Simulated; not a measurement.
Take an 8-atom supercell of YN in the rock salt structure (space group Fm-3m, No. 225; a = 4.896 Å) at its relaxed geometry as the base.

Computed with r2SCAN, without spin-orbit coupling.

One neutral defect a cell, atoms relaxed at fixed cell.

One change was made to it. Results:

The pressure goes from zero to 0.4 GPa; the largest displacement of a host atom from its site in the perfect cell comes out as 0.00 Å.

Problem. Which change produced these results?
A) Y interstitial (started 2.12 Å from the nearest host atom)
B) H interstitial (started 2.12 Å from the nearest host atom)
C) N vacancy
D) Y on a N site (antisite), symmetric start

Solution. C, N vacancy. For comparison, the pressure in the other runs: H interstitial (started 2.12 Å from the nearest host atom) gives 3.2 GPa; Y on a N site (antisite), symmetric start gives 19.4 GPa; Y interstitial (started 2.12 Å from the nearest host atom) gives 41.9 GPa.

The magnetic state is the one reached from the starting moments; the real material's order can differ, and small cells can't hold many antiferromagnetic ones. In so small a cell the defect repeats every few ångströms: this is an ordered compound, not a dilute defect. With the N vacancy, symmetry fixes every remaining atom of this cell in place, so the displacement of 0.00 Å comes from the small cell; around a dilute vacancy the neighbours are free to move. A case with no gap was solved on a k-mesh chosen for an insulator, which is coarse for it. Defects with a symmetric start kept the site's symmetry and may sit on a saddle; the others started slightly shaken. Starting moments died away, wholly or in part, for N vacancy, H interstitial (started 2.12 Å from the nearest host atom), Y on a N site (antisite) and Y interstitial (started 2.12 Å from the nearest host atom); another magnetic solution may exist.
